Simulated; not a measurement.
# A series of runs on Ga₂MgO₄ (Fd-3m, 14 atoms in the cell)

```
CELL_PARAMETERS angstrom
      0.00000     4.17649     4.17649
      4.17649     0.00000     4.17649
      4.17649     4.17649     0.00000
ATOMIC_POSITIONS crystal
  Ga 0.12500 0.12500 0.12500
  Ga 0.62500 0.12500 0.12500
  Ga 0.12500 0.62500 0.12500
  Ga 0.12500 0.12500 0.62500
  Mg 0.75000 0.75000 0.75000
  Mg 0.50000 0.50000 0.50000
  O  0.36260 0.36260 0.36260
  O  0.91220 0.36260 0.36260
  O  0.36260 0.91220 0.36260
  O  0.36260 0.36260 0.91220
  O  0.88740 0.88740 0.88740
  O  0.33780 0.88740 0.88740
  O  0.88740 0.33780 0.88740
  O  0.88740 0.88740 0.33780
```

Base run A: PBE, PAW files, self-consistent single point.

Its settings: basis.ecutwfc = 420 eV; kpoints.mp_grid.grid = 4 4 4; hamiltonian.xc = pbe; hamiltonian.pseudopotentials = {kind: paw} (the program's default PAW files); scf.occupations.method = fermi_dirac; scf.occupations.width = 0.1 eV.

The starting cell was generated: these elements placed on a structure prototype, without a prior relaxation; it need not be a known phase or ordering of this composition. Its lattice was rescaled by a random factor within 2.5 % of one. In the base run, with a pressure of about 7 GPa the cell is away from its equilibrium volume at this level. The program's pressure includes its estimate of the finite-basis (Pulay) stress.

ΔF is the free energy per atom less that of run A. 

The first pressure column holds the program's estimate of the finite-basis (Pulay) stress, which hides part of the cutoff error; the other is without it.

In some runs the Pulay estimate is large (up to 100 GPa), a sign of a cutoff far from converged.

| run | change | ΔF (meV/atom) | pressure (GPa) | largest force (eV/Å) | gap on the mesh (eV) | pressure at a fixed set of plane waves (GPa) |
|---|---|---|---|---|---|---|
| A | base | 0.00 | 7.48 | 0.726 | 3.411 | 7.07 |
| B | lattice scaled by 0.97 | 101.2 | 29.88 | 1.449 | 4.171 | 29.41 |
| C | lattice scaled by 0.97; basis.ecutwfc: 420 eV → 250 eV | 1184.2 | 30.80 | 1.904 | 4.072 | -69.17 |
| D | lattice scaled by 0.985 | 35.6 | 17.57 | 1.061 | 3.782 | 17.13 |
| E | lattice scaled by 0.985; basis.ecutwfc: 420 eV → 250 eV | 1124.7 | 16.82 | 1.266 | 3.620 | -77.44 |
| F | lattice scaled by 1.015 | -9.4 | -0.76 | 0.439 | 3.061 | -1.16 |
| G | lattice scaled by 1.015; basis.ecutwfc: 420 eV → 250 eV | 1079.6 | -2.98 | 0.254 | 2.908 | -87.35 |
| H | lattice scaled by 1.03 | 3.4 | -7.43 | 0.195 | 2.729 | -7.80 |
| I | lattice scaled by 1.03; basis.ecutwfc: 420 eV → 250 eV | 1108.1 | -9.01 | 0.077 | 2.641 | -91.14 |
| J | basis.ecutwfc: 420 eV → 250 eV | 1087.8 | 6.58 | 0.751 | 3.267 | -83.15 |

Run B against A: The free energy rises by 101 meV/atom, the pressure goes from 7.48 to 29.88 GPa, the largest force goes from 0.726 to 1.449 eV/Å and the gap on the mesh goes from 3.411 to 4.171 eV.

Run I against A: The free energy rises by 1.11 eV/atom, the pressure goes from 7.48 to -9.01 GPa, the largest force goes from 0.726 to 0.077 eV/Å and the gap on the mesh goes from 3.411 to 2.641 eV.

Run G against A: The free energy rises by 1.08 eV/atom, the pressure goes from 7.48 to -2.98 GPa, the largest force goes from 0.726 to 0.254 eV/Å and the gap on the mesh goes from 3.411 to 2.908 eV.

Keys are those of the program.
